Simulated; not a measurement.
**Mg2Si: pressure series**

Start from Mg$_{2}$Si (space group Fm-3m, No. 225; a = 6.3397 Å).

Cell and atoms are relaxed at each pressure.

Level of theory: Kohn–Sham DFT with the r2SCAN functional, run with PAW and 500 eV plane waves, without spin-orbit coupling, earlier PAW set.

Candidates:
(a) pressure −2 GPa
(b) pressure 22.5 GPa
(c) pressure 30 GPa

For the base:

```
Property    Value
--------  -------
Band gap  0.45 eV
```

### Question
Order them by band gap, highest first.

### Answer
(a) pressure −2 GPa (0.49 eV), (b) pressure 22.5 GPa (0.11 eV), (c) pressure 30 GPa (zero)

Load acts through the strain it causes; cell and atoms are relaxed under it. Stability against distortions was not tested. Competing high-pressure phases were not computed. All final runs are without spin polarisation. Gaps under 0.05 eV, about the width of the smearing, are given as zero. A zero or small gap of Mg2Si under pressure 22.5 GPa and Mg2Si under pressure 30 GPa can be the functional's error rather than a property of the material.
